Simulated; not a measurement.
Start of a relaxation of Cu-slab on Co-slab (a run towards one local minimum of the spacing) (facing atoms over hollows or bridges; layers strained to one cell; started ferromagnetic):

```xyz
8
Lattice="2.4452 0.0000 0.0000 -1.2226 2.1176 0.0000 0.0000 0.0000 32.4180" Properties=species:S:1:pos:R:3 pbc="T T T"
Co     0.0000     1.4118     9.0000
Co     1.2226     0.7059    10.9950
Co     0.0000     1.4118    12.9900
Co     1.2226     0.7059    14.9850
Cu     0.0000     1.4118    17.2350
Cu     1.2226     0.7059    19.2961
Cu     0.0000     0.0000    21.3573
Cu     0.0000     1.4118    23.4184
```
Starting moments (μB, in the order of the record's atoms Co Co Co Co Cu Cu Cu Cu): 1.7 1.7 1.7 1.7 0.0 0.0 0.0 0.0.

Calculation: PBE+D3(BJ) (plane waves to 420 eV, PAW). No spin–orbit coupling. Its k-point mesh 21×21×1, Fermi–Dirac width 0.05 eV. A dipole correction is on.

Held fixed: the whole cell; x and y of atoms 7, 8 are held; free forces relaxed under 0.012 eV/Å.

**Question.** What does it relax into, and how much energy is released?

**Answer.** The energy falls by 0.074 eV, and the end has space group P3m1, which the start had and the run cannot lower; the largest move of an atom within the cell is 0.108 Å (Cu5).

```xyz
8
Lattice="2.4452 0.0000 0.0000 -1.2226 2.1176 0.0000 0.0000 0.0000 32.4180" Properties=species:S:1:pos:R:3 pbc="T T T"
Co     0.0000     1.4117     9.0433
Co     1.2226     0.7059    11.0057
Co     0.0000     1.4117    13.0599
Co     1.2226     0.7059    15.0191
Cu     0.0000     1.4117    17.1265
Cu     1.2226     0.7059    19.2357
Cu     0.0000     0.0000    21.3333
Cu     0.0000     1.4117    23.4534
```
Starting moments (μB, in the order of the record's atoms Co Co Co Co Cu Cu Cu Cu): 1.7 1.7 1.7 1.7 0.0 0.0 0.0 0.0.
